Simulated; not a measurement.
AlAs, response to strain

The parent structure is AlAs in the zinc blende structure (space group F-43m, No. 216).

```
CELL_PARAMETERS angstrom
      0.00000     2.83735     2.83735
      2.83735     0.00000     2.83735
      2.83735     2.83735     0.00000
ATOMIC_POSITIONS crystal
  As 0.25000 0.25000 0.25000
  Al 0.00000 0.00000 0.00000
```

Cartesian axes are those of the cell as printed.

Strains are applied to the cell and any free atomic positions relax; under biaxial strain the out-of-plane vector relaxes too.

Level of theory: PBEsol/PAW, no SOC.

Notes on the quantities. pressure: mean of the normal stresses, compression positive.

| case | space group | band gap | pressure | gap character | smallest direct gap |
|---|---|---|---|---|---|
| base | F-43m (No. 216) | 1.34 eV | 0.00 GPa | indirect, Γ → X | 1.91 eV |
| biaxial strain +4.88 %, plane normal [001], relaxed out of plane | I-4m2 (No. 119) | 0.87 eV | -2.98 GPa | indirect, Γ → M | 1.24 eV |
| biaxial strain +1.01 %, plane normal [110], relaxed out of plane | Imm2 (No. 44) | 1.27 eV | -0.99 GPa | indirect, Γ → T | 1.71 eV |
| biaxial strain +1.75 %, plane normal [110], relaxed out of plane | Imm2 (No. 44) | 1.22 eV | -1.68 GPa | indirect, Γ → T | 1.56 eV |
| isotropic strain −5.69 % | F-43m (No. 216) | 1.00 eV | 18.32 GPa | indirect, Γ → X | 3.33 eV |
| isotropic strain −3.88 % | F-43m (No. 216) | 1.12 eV | 11.00 GPa | indirect, Γ → X | 2.86 eV |
| isotropic strain +1.40 % | F-43m (No. 216) | ? | ? | indirect, Γ → X | ? |
| uniaxial strain ε_yy = −2.45 % | I-4m2 (No. 119) | 1.14 eV | 1.87 GPa | indirect, Γ → M | 2.02 eV |
| uniaxial strain ε_yy = +0.55 % | I-4m2 (No. 119) | 1.34 eV | -0.39 GPa | indirect, Γ → X | 1.85 eV |
| tensor shear ε_xz = +3.36 % | Imm2 (No. 44) | 0.83 eV | 0.06 GPa | indirect, Γ → X | 1.47 eV |

Task: Complete the table.

Result: 
- isotropic strain +1.40 %, band gap: 1.41 eV
- isotropic strain +1.40 %, pressure: -2.75 GPa
- isotropic strain +1.40 %, smallest direct gap: 1.59 eV

A biaxial case was relaxed in a doubled cell and then solved in the primitive one. No phonon test of stability was made. k-point labels follow each cell's own Brillouin zone.
